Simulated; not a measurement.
MoSi₂N₄ (model structure, P6₃/mmc, No. 194, 14 atoms in the cell) was calculated with PBE0 (plane waves, PAW).

Run with plane-wave cutoff 460 eV, 9×9×1 k mesh (along the axes of the cell as run), Fermi–Dirac smearing 0.01 eV, no spin polarisation, scalar-relativistic PAW data made under PBE.

Cell (relaxed with PBE-D3(BJ)):

```cif
data_Mo2N8Si4
_chemical_formula_sum 'Mo2 N8 Si4'
_space_group_name_H-M_alt 'P 1'
_space_group_IT_number 1
_cell_length_a 2.89213
_cell_length_b 2.89213
_cell_length_c 20.66774
_cell_angle_alpha 90.000
_cell_angle_beta 90.000
_cell_angle_gamma 120.000
loop_
_space_group_symop_operation_xyz
  'x, y, z'
loop_
_atom_site_label
_atom_site_type_symbol
_atom_site_fract_x
_atom_site_fract_y
_atom_site_fract_z
_atom_site_occupancy
Mo1 Mo 0.33333 0.66667 0.25000 1
Mo2 Mo 0.66667 0.33333 0.75000 1
N1 N 0.66667 0.33333 0.31015 1
N2 N 0.33333 0.66667 0.81015 1
N3 N 0.33333 0.66667 0.68985 1
N4 N 0.66667 0.33333 0.18985 1
Si1 Si 0.66667 0.33333 0.39430 1
Si2 Si 0.33333 0.66667 0.89430 1
Si3 Si 0.33333 0.66667 0.60570 1
Si4 Si 0.66667 0.33333 0.10570 1
N5 N 0.00000 0.00000 0.41894 1
N6 N 0.00000 0.00000 0.91894 1
N7 N 0.00000 0.00000 0.58106 1
N8 N 0.00000 0.00000 0.08106 1
```

Problem. Give the computed band gap and Γ–Γ gap.

Solution. 
* **band gap**: 2.95 eV (on the SCF k mesh)
* **Γ–Γ gap**: 4.38 eV

Note: the relaxation could raise the start's symmetry but not lower it, so the cell can be a saddle point; cell and atoms aren't relaxed at this level (largest force component 0.37 eV/Å, pressure -3.4 GPa).

Spin–orbit coupling is not included.

The result took roughly 5 core-minutes.

A model structure was made by putting elements into a prototype or built by hand; it is no filed structure, need not be a known phase, and can be a saddle point held by its symmetry.
